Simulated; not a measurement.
Starting structure for SiH3 on the 1x1 (110) surface of bcc Mo, one in a 2x2 cell, started at the site 'top Mo'.

```xyz
20
Lattice="5.4747 0.0000 0.0000 -1.8249 5.1616 0.0000 0.0000 0.0000 26.0000" Properties=species:S:1:pos:R:3 pbc="T T T"
Mo     0.9124     1.2904     9.7315
Mo     0.0000     3.8712     9.7315
Mo     3.6498     1.2904     9.7315
Mo     2.7373     3.8712     9.7315
Mo     0.0000     0.0000    11.8730
Mo    -0.9124     2.5808    11.8730
Mo     2.7373     0.0000    11.8730
Mo     1.8249     2.5808    11.8730
Mo     0.9124     1.2904    14.1270
Mo     0.0000     3.8712    14.1270
Mo     3.6498     1.2904    14.1270
Mo     2.7373     3.8712    14.1270
Mo     0.0000     0.0000    16.2685
Mo    -0.9124     2.5808    16.2685
Mo     2.7373     0.0000    16.2685
Mo     1.8249     2.5808    16.2685
Si     0.0000     0.0000    18.9685
H      1.4000     0.0000    19.4685
H     -0.7000     1.2124    19.4685
H     -0.7000    -1.2124    19.4685
```

Computed with PBE (plane waves to 420 eV, PAW).

Model: 20-atom slab, 6.5 Å thick at the start under the adsorbate (thin: gaps and levels are the slab's own), 6x6x1 mesh, Fermi-Dirac 0.1 eV, dipole correction, 8 atoms held, the rest relaxed; no symmetry held; spin-polarised, no spin-orbit, no U, no dispersion correction. Held atoms (counted from 1): 1, 2, 3, 4, 5, 6, 7, 8.

Question: Which atoms move most when this structure relaxes, how far, and what energy is gained?

Answer: the energy falls by 1.77 eV. The run ends with a moment of 0.0 μB a cell. At the end it is bonded to 3 Mo. In PBE it is, or lies within 0.03 eV of, the lowest of the starts that converged. Moves over a fifth of the largest (Å, atoms counted from 1):

```tsv
atom	Δx	Δy	Δz
H19	2.18	-2.26	0.24
H20	2.03	-1.54	-1.36
H18	1.63	-0.34	-1.36
Si17	1.45	-1.03	-0.76
```

Path of the relaxation:

| step | E − E_final (eV) | largest force component (eV/Å) |
|---|---|---|
| 1 | 1.767 | 1.150 |
| 6 | 1.507 | 0.208 |
| 10 | 1.101 | 0.405 |
| 15 | 0.787 | 0.139 |
| 20 | 0.650 | 0.173 |
| 25 | 0.208 | 0.354 |
| 29 | 0.006 | 0.104 |
| 34 | 0.000 | 0.013 |
